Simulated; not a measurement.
# SiF4 (I-43m, No. 217, 5 atoms in the cell)

Calculation: r²SCAN-D4 (PAW).

Numerical settings: plane-wave cutoff 560 eV, 10×10×10 k mesh, Fermi–Dirac smearing 0.01 eV, scalar-relativistic PAW data made under PBE.

Cell (relaxed at this level):

```
F4Si
1.0
   -2.64249     2.64249     2.64249
    2.64249    -2.64249     2.64249
    2.64249     2.64249    -2.64249
Si F
1 4
Cartesian
  0.00000   0.00000   0.00000
  1.74131   1.74131   1.74131
  0.90118   0.90118  -0.90118
  0.90118  -0.90118   0.90118
 -0.90118   0.90118   0.90118
```

For SiF4 (I-43m, No. 217, 5 atoms in the cell), the bulk modulus comes out as 10.5 GPa. The band gap comes out as 8.90 eV (indirect). The smallest direct gap on the k points sampled is 9.63 eV.

Note: the relaxation could not lower the start's symmetry, so the cell can be a saddle point above a distorted one.

The computed numbers hold no vibrational or temperature effects.

The program is a first-principles code.
